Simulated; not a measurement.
Start from AlN in the zinc blende structure (space group F-43m, No. 216; a = 4.403 Å). Axes: x, y, z lie along the cube axes.

All numbers come from plane-wave PAW DFT at the PBE level (unnamed code 420 eV), no SOC.

Strains are applied to the cell and any free atomic positions relax.

One change was made to it. Results:

The band gap falls by 0.05 eV (3.31 eV → 3.26 eV); the energy grows by 0.8 meV/atom; the valence-band top at Γ (three highest levels, from the VBM) becomes 0.00, -0.05, -0.09 eV (base: 0.00, 0.00, 0.00 eV).

Q: Which change produced these results?
A) tensor shear ε_xy = +2.00 %
B) tensor shear ε_xy = +0.57 %
C) tensor shear ε_xy = +1.43 %
D) tensor shear ε_xy = +1.14 %
E) tensor shear ε_xy = +1.71 %

A: B, tensor shear ε_xy = +0.57 %. For comparison, the band gap in the other runs: tensor shear ε_xy = +1.43 % gives 3.17 eV; tensor shear ε_xy = +2.00 % gives 3.10 eV; tensor shear ε_xy = +1.71 % gives 3.14 eV; tensor shear ε_xy = +1.14 % gives 3.20 eV.

Stability against distortions was not tested. This is not the structure that AlN has at room temperature and ambient pressure.
